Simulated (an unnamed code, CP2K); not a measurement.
# One structure in several programs: InCuS2 (P1, 8 atoms in the cell)

Self-consistent single point, at a second geometry (atoms moved at random). First geometry:

```
InCuS2
1.0
   -2.80160     2.80160     5.64653
    2.80160    -2.80160     5.64653
    2.80160     2.80160    -5.64653
In Cu S
2 2 4
Direct
  0.50000   0.50000   0.00000
  0.25000   0.75000   0.50000
  0.75000   0.25000   0.50000
  0.00000   0.00000   0.00000
  0.87500   0.90380   0.52880
  0.09620   0.62500   0.97120
  0.37500   0.34620   0.47120
  0.65380   0.12500   0.02880
```

Second geometry:
```
CELL_PARAMETERS angstrom
     -2.80160     2.80160     5.64653
      2.80160    -2.80160     5.64653
      2.80160     2.80160    -5.64653
ATOMIC_POSITIONS crystal
  In 0.49857 0.50177 0.99941
  In 0.26041 0.74099 0.50561
  Cu 0.74839 0.25470 0.50199
  Cu 0.99635 0.00399 0.00195
  S  0.88397 0.91554 0.54285
  S  0.09205 0.62623 0.95976
  S  0.36278 0.34222 0.45996
  S  0.65749 0.11456 0.02848
```

Shared settings, as the unnamed code writes them: kpoints.mp_grid.grid = 4 4 4; scf.occupations.method = fermi_dirac; scf.occupations.width = 0.05 eV. Potentials and cutoffs stand in the table.

```tsv
code	model	ΔF from the first geometry (meV/atom)	pressure (GPa)	largest force (eV/Å)	cutoff
CP2K	PBE, GPW, DZVP-MOLOPT-SR-GTH basis, GTH-PBE potentials (GTH_POTENTIALS)	14.3	-0.32	0.934	grid 600 Ry
unnamed code	PBE, default PAW files	13.7	-0.87	0.900	420 eV
```

Size of the force on each atom (eV/Å): Sizes of forces hide their directions.

```csv
code,In1,In2,Cu3,Cu4,S5,S6,S7,S8
CP2K,0.382,0.934,0.049,0.176,0.527,0.615,0.671,0.580
unnamed code,0.368,0.900,0.049,0.159,0.508,0.593,0.651,0.558
```

No clean gap comes from CP2K and the unnamed code: levels at the Fermi energy touch, overlap or are partly filled at this smearing.

On the unnamed code's run: spin polarisation is off.

The spread over the programs that give each value: ΔF from the first geometry within 0.6 meV/atom; pressure within 0.55 GPa; largest force within 0.034 eV/Å.

CP2K uses small atom-centred bases, whose incompleteness enters pressures, forces and empty levels differently from a plane-wave cutoff. The unnamed code's pressure is given at a fixed set of plane waves, as the other plane-wave codes print theirs; with its correction for the finite basis it is -0.83 GPa.

The starting cell comes from a database of computed structures (which also holds hypothetical and non-ambient phases and stackings), without a prior relaxation at this level. Its lattice was rescaled by a random factor within 2.5 % of one. For this run, on top of that: atoms moved at random.

Keys are those of the unnamed code.
